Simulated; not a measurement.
We look at the energy of one form of Al2O over another. The value is E(A) − E(B), in meV per atom.

A: Al2O (anti-fluorite, Fm-3m), 3 atoms in the cell; this is a structure built by hand that this text hasn't matched to a measured one; metallic (partly filled levels) with PBE, k-point mesh 10×10×10 on the run's own vectors.
```
Al2O
1.0
    0.00000     2.84886     2.84886
    2.84886     0.00000     2.84886
    2.84886     2.84886     0.00000
Al O
2 1
Direct
  0.25000   0.25000   0.25000
  0.75000   0.75000   0.75000
  0.00000   0.00000   0.00000
```

B: Al2O (Pn-3m), 6 atoms in the cell; this is a hypothetical cell of the cuprite (Cu2O) type, with Al in place of Cu, that this text hasn't matched to a measured one; metallic (partly filled levels) with PBE, k-point mesh 10×10×10 on the run's own vectors.
```
Al2O
1.0
    4.35671     0.00000     0.00000
    0.00000     4.35671     0.00000
    0.00000     0.00000     4.35671
Al O
4 2
Direct
  0.25000   0.25000   0.75000
  0.25000   0.75000   0.25000
  0.75000   0.75000   0.75000
  0.75000   0.25000   0.25000
  0.50000   0.50000   0.50000
  0.00000   0.00000   0.00000
```

Computed with an electronic-structure code (plane waves, PAW), the program's default PAW set, cutoff 420 eV, 500 eV for r2SCAN. The structures are at rest with PBE; other levels are single points on them. Neutral cells; Fermi-Dirac smearing of at most 0.05 eV in the solids, energies taken to zero width. The lattices are those relaxed with PBE, so at other levels the solids can be strained, which adds to the spread. A dispersion term (D3(BJ), or D4 for r2SCAN) was computed beside these levels and is taken off wherever the name lacks it. Static lattices, no vibrational contributions. No structure search was made; lower ones may exist. No phonons were computed, so the higher form may be unstable once its symmetry is let go.

Question: Predict the value from PBE.

Answer: 1145 meV/atom for A less B, so Al2O (Pn-3m) (B) lies lower.

Question: How does the value move with the functional?

Answer: 
| Level | value (meV/atom) | less PBE |
|---|---|---|
| r2SCAN | 1428 | 283 |

The levels span 283 meV/atom, from PBE (1145) to r2SCAN (1428).

The program is a first-principles code.
